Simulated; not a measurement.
**RuAl: strain along the normal**

RuAl (CsCl type, Pm-3m, 13.565 Å³/atom at rest) under an equal strain ε in the (111) plane with the normal axis free, as in a coherent film. PBE in a plane-wave DFT program (PAW, default set), 420 eV, 19×19×19 Γ-centred mesh, Fermi-Dirac smearing 0.10 eV; ions are relaxed within the symmetry of each cell.

Here s stands for strain and y for normal strain.

| strain (%) | normal strain (%) |
|---|---|
| -1.25 | 0.87 |
| -0.83 | 0.56 |
| -0.42 | 0.28 |
| 0.00 | 0.00 |
| 0.42 | -0.26 |
| 0.83 | -0.51 |
| 1.25 | -0.75 |
| 2.50 | ? |

Fit y of the 7 rows that show it with a straight line. Means: s 0, y 0.027. About the means, the sum of products is -3.1399 and the sum of squares of s is 4.8556; the slope is their ratio. Least squares gives y = 0.027 - 0.6467·s. Residuals (row less fit): 0.035, -0.004, -0.019, -0.027, -0.015, 0.000, 0.031; standard error 0.026 (degrees of freedom: 5). The slope, -0.65 ± 0.01, is the elastic response of the normal axis.

Estimate the missing y (s = 2.50); what did the run itself give?

y = 0.027 - 0.6467 × 2.50 = -1.590%. The calculation gives -1.42%, 0.170% above the prediction (7.4 % of the range of y in the table). The row lies outside the fitted rows, so this is an extrapolation. From the scatter of the fitted rows alone, a prediction at this place has a standard error of 0.041%, so the miss is 4.1 times that.

One order more, fitted to all 13 runs of the series, follows each within 0.01, so the miss is the next term of a smooth law. In a metal these values are sensitive to mesh and smearing; energies are taken to zero smearing, stresses follow the free energy. Rows are the converged runs of the series near zero and its far end; series whose fitted rows scatter by over a few per cent of the range, as at a crossing or softening among them, aren't shown in this form. Most that stay on the fit to the last digits aren't either.
